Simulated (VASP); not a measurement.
**CsI: band gap against strain**

CsI (CsCl type, Pm-3m, 50.884 Å³/atom and stress up to 0.01 GPa in the relaxed cell, cube axes along x, y and z) under a strain ε along a cube axis (axis z), the other axes held. PBE in VASP (plane waves, PAW), 480 eV, 8×8×8 Γ-centred mesh, Gaussian smearing 0.05 eV; ions are relaxed, or left where forces stay under 0.02 eV/Å, within the symmetry of each cell. Against the start cell, which lies near the measured one, the relaxed cell differs by 6.6 % in volume; the values below rest on it. Gaps are the smallest on the run's k-mesh, which can miss an edge that lies off it, without spin-orbit coupling; in all rows the valence edge lies at about 0.9 Å⁻¹ from Γ and the conduction edge at Γ.

Here s stands for strain and Eg for gap.

| strain (%) | gap (eV) |
|---|---|
| 0.00 | 3.67 |
| 0.50 | 3.65 |
| 1.00 | 3.63 |
| 1.50 | 3.61 |
| 3.00 | ? |

The 4 complete rows are fitted with a straight line, Eg against s. Means: s 0.75000, Eg 3.640. About the means, the sum of products is -0.050000 and the sum of squares of s is 1.2500; the slope is their ratio. Least squares gives Eg = 3.670 - 0.0400·s. Residuals (row less fit): 0.000, 0.000, 0.000, 0.000; standard error 0.000 (degrees of freedom: 2). Over these rows the gap moves by about -4 eV per unit strain. The residuals vanish only because the gaps are rounded to 0.01 eV, which leaves the slope good to about one figure.

### Question
Predict the withheld Eg at s = 3.00 from the fit, and compare with the calculation.

### Answer
Eg = 3.670 - 0.0400 × 3.0 = 3.550 eV. The calculation gives 3.54 eV, 0.01 eV below the prediction, a difference no larger than the rounding of the tabulated gaps can produce. The row lies outside the fitted rows, so this is an extrapolation. The scatter of the fitted rows lies at the last printed digit.

Spin-orbit coupling is left out, which can shift this property for CsI. Rows are the converged runs of the series near zero and its far end, less any whose ions stayed unrelaxed beside relaxed ones; series whose fitted rows scatter by over a few per cent of the range, as at a crossing or softening among them, aren't shown in this form. Most that stay on the fit to the last digits aren't either.
